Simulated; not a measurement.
# Si on the 1x1 (111) surface of rock-salt TiN (cut with top plane N), one in a 2x2 cell, started at the site 'top Ti'

Host crystal: rock-salt TiN, a metal or without a clear band gap (PBE).

These are PBE (plane waves to 420 eV, PAW) values and carry that method's errors.

Model: 29-atom slab, 6.9 Å thick at the start under the adsorbate (thin: gaps and levels are the slab's own), 5x5x1 mesh, Fermi-Dirac 0.1 eV, dipole correction, 12 atoms held, the rest relaxed; start symmetry kept, larger cells not searched; spin-polarised, no spin-orbit, no U, no dispersion correction. The starting moment vanished. At the end it is bonded to 3 N + Ti. In PBE this state lies 0.43 eV over the lowest of the starts that converged ('bridge N (span 1.7 Å)').

```json
{
  "adsorption_energy_against_an_atom_of_silicon": "-0.73 eV",
  "work_function_of_the_top_face": "5.31 eV",
  "change_of_the_step_from_the_bottom_to_the_top_vacuum_level_against_the_clean_slab": "-1.42 eV",
  "energy_released_by_relaxation": "3.68 eV",
  "height of the binding atom over the mean of the host atoms within 0.3 Å of the top one": "2.034 bohr",
  "magnetic_moment_of_the_cell": "0.00 μB",
  "nearest_host_atoms_of_the_binding_atom": "N at 1.91 Å, N at 1.91 Å, N at 1.91 Å",
  "largest_move_of_a_host_atom": "0.45 Å",
  "cost": "about 30 core-minutes (a rough figure)"
}
```

A negative adsorption energy means that the adsorbate is more stable on the surface than in its reference.
